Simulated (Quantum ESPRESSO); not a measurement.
**Worked example: self-consistent single point of Mn3Ge (Fm-3m, 4 atoms in the cell) in Quantum ESPRESSO**

Method: LDA (PZ), GBRV 1.5 ultrasoft (LDA) pseudopotentials (plane waves; Quantum ESPRESSO 7.5).

This input was run:

```fortran
&CONTROL
    calculation = 'scf'
    outdir = './work'
    pseudo_dir = './'
    tprnfor = .true.
    tstress = .true.
/
&SYSTEM
    ibrav = 0
    celldm(1) = 7.68013036
    nat = 4
    ntyp = 2
    ecutwfc = 50
    ecutrho = 400
    occupations = 'smearing'
    smearing = 'fd'
    degauss = 0.0073499
    nspin = 2
    starting_magnetization(1) = 0.267
/
&ELECTRONS
    conv_thr = 1.0e-11
    mixing_beta = 0.3
/
ATOMIC_SPECIES
Mn    54.9380  mn_lda_v1.5.uspp.F.UPF
Ge    72.6300  ge_lda_v1.4.uspp.F.UPF
ATOMIC_POSITIONS {crystal}
Mn    0.25000000    0.25000000    0.25000000
Mn    0.75000000    0.75000000    0.75000000
Mn    0.50000000    0.50000000    0.50000000
Ge    0.00000000    0.00000000    0.00000000
K_POINTS {automatic}
5 5 5  0 0 0
CELL_PARAMETERS {alat}
   0.00000000     0.70710678     0.70710678
   0.70710678     0.00000000     0.70710678
   0.70710678     0.70710678     0.00000000
```

Output, abridged:

```
     Message from routine setup:
     using ibrav=0 with symmetry is DISCOURAGED, use correct ibrav instead
     G-vector sticks info
     --------------------
     sticks:   dense  smooth     PW     G-vecs:    dense   smooth      PW
     Sum        1639     817    253                43407    15353    2565

     bravais-lattice index     =            0
     lattice parameter (alat)  =       7.6801  a.u.
     unit-cell volume          =     320.3250 (a.u.)^3
     number of atoms/cell      =            4
     number of atomic types    =            2
     number of electrons       =        59.00
     number of Kohn-Sham states=           36
     kinetic-energy cutoff     =      50.0000  Ry
     charge density cutoff     =     400.0000  Ry
     scf convergence threshold =      1.0E-11
     mixing beta               =       0.3000
     number of iterations used =            8  plain     mixing
     Exchange-correlation=  SLA  PZ   NOGX NOGC
                           (   1   1   0   0   0   0   0)

     crystal axes: (cart. coord. in units of alat)
               a(1) = (   0.000000   0.707107   0.707107 )
               a(2) = (   0.707107   0.000000   0.707107 )
               a(3) = (   0.707107   0.707107   0.000000 )

     reciprocal axes: (cart. coord. in units 2 pi/alat)
               b(1) = ( -0.707107  0.707107  0.707107 )
               b(2) = (  0.707107 -0.707107  0.707107 )
               b(3) = (  0.707107  0.707107 -0.707107 )

     ./mn_lda_v1.5.uspp.F.UPF
     Pseudo is Ultrasoft + core correction, Zval = 15.0
     Using radial grid of  859 points,  6 beta functions with:
     Q(r) pseudized with  8 coefficients,  rinner =    0.950   0.950   0.950
                                                       0.950   0.950

     ./ge_lda_v1.4.uspp.F.UPF
     Pseudo is Ultrasoft + core correction, Zval = 14.0
     Using radial grid of  873 points,  6 beta functions with:
     Q(r) pseudized with  8 coefficients,  rinner =    1.400   1.400   1.400
                                                       1.400   1.400

     atomic species   valence    mass     pseudopotential
     Mn               15.00    54.93800     Mn( 1.00)
     Ge               14.00    72.63000     Ge( 1.00)

     Starting magnetic structure
     atomic species   magnetization
     Mn              0.267
     Ge              0.000

     48 Sym. Ops., with inversion, found

   Cartesian axes

     site n.     atom                  positions (alat units)
         1        Mn     tau(   1) = (   0.3535534   0.3535534   0.3535534  )
         2        Mn     tau(   2) = (   1.0606602   1.0606602   1.0606602  )
         3        Mn     tau(   3) = (   0.7071068   0.7071068   0.7071068  )
         4        Ge     tau(   4) = (   0.0000000   0.0000000   0.0000000  )

     number of k points=    10  Fermi-Dirac smearing, width (Ry)=  0.0073
                       cart. coord. in units 2pi/alat
        k(    1) = (   0.0000000   0.0000000   0.0000000), wk =   0.0080000
        k(    2) = (   0.1414214   0.1414214  -0.1414214), wk =   0.0640000
        k(    3) = (   0.2828427   0.2828427  -0.2828427), wk =   0.0640000
   [... 7 lines left out ...]

     Dense  grid:    43407 G-vectors     FFT dimensions: (  50,  50,  50)

     Smooth grid:    15353 G-vectors     FFT dimensions: (  36,  36,  36)

     Initial potential from superposition of free atoms

     starting charge      57.4991, renormalised to      59.0000

     Self-consistent Calculation

     iteration #  1     ecut=    50.00 Ry     beta= 0.30
     Davidson diagonalization with overlap
     ethr =  1.00E-02,  avg # of iterations =  2.1

     total energy              =    -846.22226174 Ry
     estimated scf accuracy    <       2.39468672 Ry

     total magnetization       =     6.43 Bohr mag/cell
     absolute magnetization    =     6.57 Bohr mag/cell

     iteration #  2     ecut=    50.00 Ry     beta= 0.30
     Davidson diagonalization with overlap
     ethr =  4.06E-03,  avg # of iterations =  3.6

     total energy              =    -845.95034824 Ry
     estimated scf accuracy    <       4.82743009 Ry

     total magnetization       =     4.77 Bohr mag/cell
     absolute magnetization    =     5.15 Bohr mag/cell

     iteration #  3     ecut=    50.00 Ry     beta= 0.30
     Davidson diagonalization with overlap
     ethr =  4.06E-03,  avg # of iterations =  2.7

     total energy              =    -846.48805771 Ry
     estimated scf accuracy    <       3.07181273 Ry

     total magnetization       =     7.07 Bohr mag/cell
     absolute magnetization    =     7.21 Bohr mag/cell

   [... 35 blocks of this kind left out ...]

     iteration # 39     ecut=    50.00 Ry     beta= 0.30
     Davidson diagonalization with overlap
     ethr =  1.52E-12,  avg # of iterations =  4.0

     total energy              =    -846.69827945 Ry
     estimated scf accuracy    <          3.1E-11 Ry

     total magnetization       =     1.11 Bohr mag/cell
     absolute magnetization    =     4.12 Bohr mag/cell

     iteration # 40     ecut=    50.00 Ry     beta= 0.30
     Davidson diagonalization with overlap
     ethr =  1.00E-13,  avg # of iterations =  3.9

     Magnetic moment per site  (integrated on atomic sphere of radius R)
     atom   1 (R=0.253)  charge= 13.4359  magn= -0.7134
     atom   2 (R=0.253)  charge= 13.4359  magn= -0.7134
     atom   3 (R=0.253)  charge= 13.3622  magn=  2.4412
     atom   4 (R=0.253)  charge= 12.0381  magn=  0.0339

     End of self-consistent calculation

 ------ SPIN UP ------------

          k = 0.0000 0.0000 0.0000 (  1917 PWs)   bands (ev):

   -61.7679 -59.8436 -59.8196 -30.8920 -30.8920 -30.8920 -29.0563 -29.0563
   -29.0563 -28.9618 -28.9618 -28.9618  -6.3787  -6.3787  -6.3787  -6.3587
    -6.3587   6.2527  14.2807  14.2807  14.2807  14.3427  14.3427  15.4147
    15.4147  15.4147  17.9497  17.9497  18.7577  18.7577  18.7577  19.2315
    19.2315  20.3127  22.6900  22.6900

          k = 0.1414 0.1414-0.1414 (  1922 PWs)   bands (ev):

   -61.7673 -59.8418 -59.8221 -30.8938 -30.8938 -30.8922 -29.0467 -29.0467
   -29.0425 -28.9779 -28.9698 -28.9698  -6.3801  -6.3783  -6.3783  -6.3576
    -6.3576   6.7408  13.4400  13.8321  13.8321  15.1604  15.1604  15.2623
    15.4311  15.4311  17.8655  17.8655  18.1368  18.3718  18.3718  19.0865
    19.0865  20.8464  21.6101  22.5368

   [... 8 blocks of this kind left out ...]

 ------ SPIN DOWN ----------

          k = 0.0000 0.0000 0.0000 (  1917 PWs)   bands (ev):

   -60.6225 -60.5931 -59.0449 -29.8014 -29.8014 -29.8014 -29.7360 -29.7360
   -29.7360 -28.2441 -28.2441 -28.2441  -6.3701  -6.3701  -6.3701  -6.3483
    -6.3483   6.2984  14.0078  14.0078  14.0078  14.7521  14.7521  16.6295
    16.6295  16.6295  18.2851  18.2851  18.2851  18.6702  18.6702  19.5192
    19.5192  20.5792  22.3859  22.3859

          k = 0.1414 0.1414-0.1414 (  1922 PWs)   bands (ev):

   -60.6191 -60.5956 -59.0458 -29.8030 -29.7970 -29.7970 -29.7429 -29.7429
   -29.7350 -28.2459 -28.2418 -28.2418  -6.3714  -6.3697  -6.3697  -6.3472
    -6.3472   6.7815  13.3328  13.9575  13.9575  15.1678  15.1678  16.3860
    16.4829  16.4829  17.4829  17.7453  17.7453  18.8909  18.8909  19.4312
    19.4312  20.8529  22.0919  22.5042

   [... 8 blocks of this kind left out ...]

     the Fermi energy is    17.9931 ev

!    total energy              =    -846.69827945 Ry
     estimated scf accuracy    <          4.7E-12 Ry
     smearing contrib. (-TS)   =      -0.00853033 Ry
     internal energy E=F+TS    =    -846.68974912 Ry

     The total energy is F=E-TS. E is the sum of the following terms:
     one-electron contribution =    -340.72219292 Ry
     hartree contribution      =     213.66455026 Ry
     xc contribution           =    -136.20055564 Ry
     ewald contribution        =    -583.43155082 Ry

     total magnetization       =     1.11 Bohr mag/cell
     absolute magnetization    =     4.12 Bohr mag/cell

     convergence has been achieved in  40 iterations

     Forces acting on atoms (cartesian axes, Ry/au):

     atom    1 type  1   force =     0.00000000   -0.00000000    0.00000000
   [... zero for the other atoms too ...]

     Total force =     0.000000     Total SCF correction =     0.000000

          total   stress  (Ry/bohr**3)                   (kbar)     P=     -160.72
  -0.00109258   0.00000000   0.00000000         -160.72        0.00        0.00
   0.00000000  -0.00109258   0.00000000            0.00     -160.72        0.00
   0.00000000   0.00000000  -0.00109258            0.00        0.00     -160.72

   JOB DONE.
```

The run converged in 40 iterations.

The starting cell comes from a database of computed structures (which also holds hypothetical and non-ambient phases and stackings), without a prior relaxation at this level. Its lattice was rescaled by up to half a per cent. The magnetic order is the one reached from the typed start; others were not searched systematically. With a pressure of about -16 GPa the cell is away from its equilibrium volume at this level.

Cost on one core of a shared machine: roughly 2 min.
